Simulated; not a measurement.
Consider the following.

```
GeO2
1.0
    4.41242     0.00000     0.00000
    0.00000     4.41242     0.00000
    0.00000     0.00000     2.87651
Ge O
2 4
Direct
  0.50000   0.50000   0.50000
  0.00000   0.00000   0.00000
  0.30577   0.30577   0.00000
  0.69423   0.69423   0.00000
  0.19423   0.80577   0.50000
  0.80577   0.19423   0.50000
```

Space group of this cell: P4_2/mnm, rutile. The cell is taken as given; by r2SCAN its mean pressure is -1.0 GPa.

The current runs along the normal of the first two printed vectors, the (001) plane. All runs by the program, plane waves and PAW, without spin-orbit coupling; the base is r2SCAN.

```tsv
run	mean pressure (GPa)	gap (eV)	mid-gap κ (1/Å)
base	-1.0	2.45	0.226
all lengths scaled by 0.98	17.7	3.40	0.276
all lengths scaled by 1.02	-14.8	?	?
lengths across the current scaled by 0.98, ions clamped	9.9	?	?
lengths across the current scaled by 1.02, ions clamped	-9.8	?	?
lengths along the current scaled by 0.97, ions clamped	9.5	3.05	0.259
lengths along the current scaled by 1.03, ions clamped	-9.5	1.89	0.192
```

Task: Complete the blanks.

Result: 
- all lengths scaled by 1.02, gap (eV): 1.59
- all lengths scaled by 1.02, mid-gap κ (1/Å): 0.174
- lengths across the current scaled by 0.98, ions clamped, gap (eV): 2.99
- lengths across the current scaled by 0.98, ions clamped, mid-gap κ (1/Å): 0.254
- lengths across the current scaled by 1.02, ions clamped, gap (eV): 1.97
- lengths across the current scaled by 1.02, ions clamped, mid-gap κ (1/Å): 0.198
